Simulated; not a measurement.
**OH on the 1x1 (111) surface of fcc Pt, one in a 1x1 cell, started at the site 'bridge Pt-Pt (span 2.8 Å)'**

Computed with PBE (plane waves to 420 eV, PAW).

Set-up: 6 atoms, 6.9 Å thick at the start under the adsorbate (thin: gaps and levels are the slab's own); mesh 12x12x1; 0.1 eV smearing; dipole correction on; 2 atoms held, the rest relaxed; no symmetry held; no spin, no spin-orbit, no U, no dispersion correction. At the end it is bonded to 2 Pt. In PBE it is, or lies within 0.03 eV of, the lowest of the starts that converged.

- adsorption energy against H2O(g) − ½ H2(g) = 1.12 eV
- work function of the top face = 5.08 eV
- change of the work function = -0.60 eV
- change of the step from the bottom to the top vacuum level, against the clean slab = -0.61 eV
- energy released by relaxation = 0.78 eV
- height of the binding atom over the mean of the host atoms within 0.3 Å of the top one = 1.703 Å
- distance from the binding atom to the nearest Pt of each layer, from the top layer down = 2.20 Å, 3.97 Å, 6.46 Å
- largest move of a host atom = 0.87 Å
- note = the adsorbate stayed on a Pt-Pt bridge, but the whole top Pt layer slid sideways with it, from the fcc hollows to near the bridge sites of the layer below; the adsorption energy includes this change of stacking, so it isn't that of OH on an ordinary fcc (111) surface
- cost = very roughly 6 core-minutes

A negative adsorption energy means that the adsorbate is more stable on the surface than in its reference.
